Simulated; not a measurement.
The parent structure is BaHfO3 in the cubic perovskite structure (space group Pm-3m, No. 221; a = 4.158 Å). Axes: x, y, z lie along the cube axes.

Perturbation: uniaxial strain ε_zz = +0.80 %, all other strain components held at zero; the atoms relax in the strained cell.

Levels (PAW): PBEsol (420 eV, no spin-orbit coupling); PBEsol+SOC (420 eV, with spin-orbit coupling).

The geometry is relaxed with PBEsol.

| Item | Value |
|---|---|
| PBEsol smallest direct gap | 3.64 eV |
| PBEsol band gap | 3.54 eV |

Question: What does PBEsol+SOC give at this geometry for the smallest direct gap, electron mass and band gap?

Answer: The smallest direct gap drops by 0.16 eV, from 3.64 eV to 3.48 eV; the electron mass (at Γ) amounts to 0.33 mₑ along z and 0.57 mₑ along x and y; the band gap decreases by 0.08 eV, from 3.54 eV to 3.46 eV.

Single points use the geometry relaxed with PBEsol. Differences between runs with and without spin-orbit coupling are approximate. With Hf present, leaving out spin-orbit coupling can change the band edges. Masses are band curvatures over ±0.01 Å⁻¹ around the edge. Stability against distortions was not tested. The base started in P4mm and relaxed to Pm-3m at this level.
